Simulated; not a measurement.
Start of a relaxation of Ru-slab on TiC(111), Ti-ended-slab (a run towards one local minimum of the spacing) (layers strained to one cell):

```yaml
crystal:
  lattice:
    - [5.30483, 0.00000, 0.00000]
    - [-2.65242, 4.59412, 0.00000]
    - [0.00000, 0.00000, 34.48000]
  atoms:
    - { symbol: Ti, position: [0.33333, 0.33333, 0.26102] }
    - { symbol: Ti, position: [0.66667, 0.00000, 0.26102] }
    - { symbol: Ti, position: [0.00000, 0.66667, 0.26102] }
    - { symbol: C, position: [0.33333, 0.00000, 0.29711] }
    - { symbol: C, position: [0.66667, 0.66667, 0.29711] }
    - { symbol: C, position: [0.00000, 0.33333, 0.29711] }
    - { symbol: Ti, position: [0.00000, 0.00000, 0.33319] }
    - { symbol: Ti, position: [0.33333, 0.66667, 0.33319] }
    - { symbol: Ti, position: [0.66667, 0.33333, 0.33319] }
    - { symbol: C, position: [0.33333, 0.33333, 0.36927] }
    - { symbol: C, position: [0.66667, 0.00000, 0.36927] }
    - { symbol: C, position: [0.00000, 0.66667, 0.36927] }
    - { symbol: Ti, position: [0.33333, 0.00000, 0.40536] }
    - { symbol: Ti, position: [0.66667, 0.66667, 0.40536] }
    - { symbol: Ti, position: [0.00000, 0.33333, 0.40536] }
    - { symbol: C, position: [0.00000, 0.00000, 0.44144] }
    - { symbol: C, position: [0.33333, 0.66667, 0.44144] }
    - { symbol: C, position: [0.66667, 0.33333, 0.44144] }
    - { symbol: Ti, position: [0.33333, 0.33333, 0.47753] }
    - { symbol: Ti, position: [0.66667, 0.00000, 0.47753] }
    - { symbol: Ti, position: [0.00000, 0.66667, 0.47753] }
    - { symbol: Ru, position: [0.50000, 0.50000, 0.55322] }
    - { symbol: Ru, position: [0.50000, 0.00000, 0.55322] }
    - { symbol: Ru, position: [0.00000, 0.50000, 0.55322] }
    - { symbol: Ru, position: [0.00000, 0.00000, 0.55322] }
    - { symbol: Ru, position: [0.66667, 0.33333, 0.61514] }
    - { symbol: Ru, position: [0.66667, 0.83333, 0.61514] }
    - { symbol: Ru, position: [0.16667, 0.33333, 0.61514] }
    - { symbol: Ru, position: [0.16667, 0.83333, 0.61514] }
    - { symbol: Ru, position: [0.50000, 0.50000, 0.67706] }
    - { symbol: Ru, position: [0.50000, 0.00000, 0.67706] }
    - { symbol: Ru, position: [0.00000, 0.50000, 0.67706] }
    - { symbol: Ru, position: [0.00000, 0.00000, 0.67706] }
    - { symbol: Ru, position: [0.66667, 0.33333, 0.73898] }
    - { symbol: Ru, position: [0.66667, 0.83333, 0.73898] }
    - { symbol: Ru, position: [0.16667, 0.33333, 0.73898] }
    - { symbol: Ru, position: [0.16667, 0.83333, 0.73898] }
```

The numbers are results of PBE+D3(BJ) (plane waves to 420 eV, PAW), not measurements. Scalar-relativistic, without spin–orbit coupling; the runs are not spin-polarised. Its k-point mesh 7×7×1, Fermi–Dirac width 0.05 eV. A dipole correction is on.

Held fixed: the whole cell; x and y of atoms 30, 31, 32, 33, 34, 35, 36, 37 are held; free forces relaxed under 0.02 eV/Å.

What does it relax into, and how much energy is released?

The energy falls by 2.269 eV, and the end has space group P3, which the start had and the run cannot lower; the largest move of an atom within the cell is 0.361 Å (Ti1).

```yaml
crystal:
  lattice:
    - [5.30483, 0.00000, 0.00000]
    - [-2.65242, 4.59412, 0.00000]
    - [0.00000, 0.00000, 34.48000]
  atoms:
    - { symbol: Ti, position: [0.33333, 0.33333, 0.27149] }
    - { symbol: Ti, position: [0.66667, 0.99999, 0.27149] }
    - { symbol: Ti, position: [0.00001, 0.66667, 0.27149] }
    - { symbol: C, position: [0.33325, 0.00003, 0.30083] }
    - { symbol: C, position: [0.66678, 0.66675, 0.30083] }
    - { symbol: C, position: [0.99997, 0.33322, 0.30083] }
    - { symbol: Ti, position: [0.00000, 0.00000, 0.34054] }
    - { symbol: Ti, position: [0.33333, 0.66667, 0.34050] }
    - { symbol: Ti, position: [0.66667, 0.33333, 0.34048] }
    - { symbol: C, position: [0.33317, 0.33314, 0.37475] }
    - { symbol: C, position: [0.66686, 0.00003, 0.37475] }
    - { symbol: C, position: [0.99997, 0.66683, 0.37475] }
    - { symbol: Ti, position: [0.33495, 0.00005, 0.40952] }
    - { symbol: Ti, position: [0.66511, 0.66505, 0.40952] }
    - { symbol: Ti, position: [0.99995, 0.33489, 0.40952] }
    - { symbol: C, position: [0.00000, 0.00000, 0.44688] }
    - { symbol: C, position: [0.33333, 0.66667, 0.44779] }
    - { symbol: C, position: [0.66667, 0.33333, 0.44782] }
    - { symbol: Ti, position: [0.32760, 0.32769, 0.47907] }
    - { symbol: Ti, position: [0.67231, 0.99991, 0.47907] }
    - { symbol: Ti, position: [0.00009, 0.67240, 0.47907] }
    - { symbol: Ru, position: [0.51918, 0.51602, 0.54568] }
    - { symbol: Ru, position: [0.48398, 0.00315, 0.54568] }
    - { symbol: Ru, position: [0.99685, 0.48082, 0.54568] }
    - { symbol: Ru, position: [0.00000, 0.00000, 0.54559] }
    - { symbol: Ru, position: [0.66667, 0.33333, 0.60829] }
    - { symbol: Ru, position: [0.66565, 0.83398, 0.60847] }
    - { symbol: Ru, position: [0.16833, 0.33435, 0.60847] }
    - { symbol: Ru, position: [0.16602, 0.83167, 0.60847] }
    - { symbol: Ru, position: [0.50000, 0.50000, 0.67030] }
    - { symbol: Ru, position: [0.50000, 0.00000, 0.67030] }
    - { symbol: Ru, position: [0.00000, 0.50000, 0.67030] }
    - { symbol: Ru, position: [0.00000, 0.00000, 0.66993] }
    - { symbol: Ru, position: [0.66667, 0.33333, 0.73107] }
    - { symbol: Ru, position: [0.66667, 0.83333, 0.73103] }
    - { symbol: Ru, position: [0.16667, 0.33333, 0.73103] }
    - { symbol: Ru, position: [0.16667, 0.83333, 0.73103] }
```
